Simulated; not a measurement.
Cu$_{2}$As (P4/nmm), PBEsol, DFPT electron-phonon coupling, linearised Boltzmann equation: phonon-limited resistivity 15.8 μΩ·cm at 300 K along z (a = (3.75, 0.00, 0.00) Å; b = (0.00, 3.75, 0.00) Å; c = (0.00, 0.00, 5.83) Å), 21.3 μΩ·cm at 400 K, current-weighted mean free path 8.0 nm, Drude plasma energy 5.58 eV.

Task: What temperature coefficient of resistance follows, and how does it compare with 1/T?

Result: (ρ₄₀₀ − ρ₃₀₀)/(100 K × ρ₃₀₀) = 3.48×10⁻³ K⁻¹, against 1/T = 3.33×10⁻³ K⁻¹ for a resistivity proportional to T. It lies higher because phonons are still being populated at 300 K; impurities would add a constant and lower it.

Task: Estimate the electronic thermal conductivity at 300 K by the Wiedemann-Franz law (L₀ = 2.44×10⁻⁸ W·Ω/K²).

Result: L₀T/ρ = 2.44×10⁻⁸ × 300/(15.8×10⁻⁸) = 46.3 W/(m·K). Inelastic scattering puts the true Lorenz number somewhat under L₀ near and below the Debye temperature.

Task: What Drude relaxation time do resistivity and plasma energy imply?

Result: ω_p = 8.48e15 s⁻¹, so τ = 1/(ε₀ ω_p² ρ) = 9.95 fs, a damping ħ/τ of 66.2 meV.

A metal at this level (no band gap). Only scattering by harmonic phonons is included (no impurities, grain boundaries, electron-electron scattering or thermal expansion). Spin-orbit coupling is left out. The squared frequency of the phonon mode least converged on the k mesh is uncertain by about 16 %. The run warned that the eigensolver left some states short of its tolerance. Halving the electron mesh (24x24x16) moves the resistivity by up to 8 % at 300 K, the mean free path by up to 1 %. Smearing 0.20 eV; phonons on a 4x4x3 q mesh, which this run doesn't test.

Formula and space group known from diffraction (Crystallography Open Database), not checked to be the room-temperature form: Cu2As (P4/nmm).
